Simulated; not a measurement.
## How the band gap of cubic perovskite CsCaF3 moves with the method

No measured value is used here.

```csv
level (code),value (eV),cell (Å³/atom)
LDA,7.31,17.12
PBE0,9.95,18.54
Hartree–Fock,18.50,18.54
G0W0@PBEsol+SOC,10.83,18.54
```

Computed values are for a static lattice. Spin–orbit coupling is included only where a level's name says +SOC; with heavier elements it mostly lowers gaps and can invert bands.  LDA: the relaxation could not lower the start's symmetry, so the cell can be a saddle point above a distorted one. G0W0@PBEsol+SOC: spin–orbit coupling enters as the shift of the gap found with a semilocal functional. Values are at a fixed cell, not relaxed at this level and not confirmed as the measured one; LDA at the level's own relaxed cell. Cutoffs and k meshes differ between the levels. The program's density-functional and Hartree–Fock values are scalar-relativistic unless marked +SOC, with PAW data made under PBE.

The program is a first-principles code.
